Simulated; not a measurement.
## What uniaxial strain ε_xx = −0.84 % does to SnS2

Take SnS₂ in the CdI2 type structure (space group P-3m1, No. 164; a = 3.6609 Å, c = 5.9642 Å; layered, stacked along the Cartesian z axis) as the base. Axes: x lies along a and z along c of the hexagonal cell.

Now apply this change: the cell is compressed by 0.84 % along x with no lateral relaxation, atoms relaxed at fixed cell.

Computed with r2SCAN+rVV10 (plane waves to 500 eV, PAW, spin-orbit coupling left out). k-mesh 10×10×6 (Γ-centred); smearing 0.05 eV (Fermi–Dirac).

```json
[
 {"quantity": "volume per atom", "base": "23.07 Å³", "changed": "22.88 Å³", "shift": "-0.19 Å³"},
 {"quantity": "space group", "base": "P-3m1 (No. 164)", "changed": "C2/m (No. 12)", "shift": "–"},
 {"quantity": "shortest interatomic distance", "base": "2.571 Å", "changed": "2.564 Å", "shift": "-0.0079 Å"},
 {"quantity": "energy relative to the base (free energy F)", "base": "0 meV/atom", "changed": "+0.7 meV/atom", "shift": "+0.7 meV/atom"},
 {"quantity": "pressure (mean of the normal stresses, compression positive)", "base": "0.00 GPa", "changed": "0.53 GPa", "shift": "+0.53 GPa"},
 {"quantity": "band gap", "base": "1.76 eV", "changed": "1.76 eV", "shift": "0.00 eV"},
 {"quantity": "gap character", "base": "–", "changed": "indirect, k = (0.100, 0.100, 0) in the run's primitive reciprocal basis → k = (-1/2, 0, 1/3) in the run's primitive reciprocal basis", "shift": "–"},
 {"quantity": "stress (xx, yy, zz, yz, xz, xy; compression positive)", "base": "–", "changed": "(1.17, 0.30, 0.10, -0.01, 0.00, 0.00) GPa", "shift": "–"}
]
```

Whether these cells are dynamically stable was not tested. Labels are those of the standard path for the cell's own space group.

The program is a first-principles code.
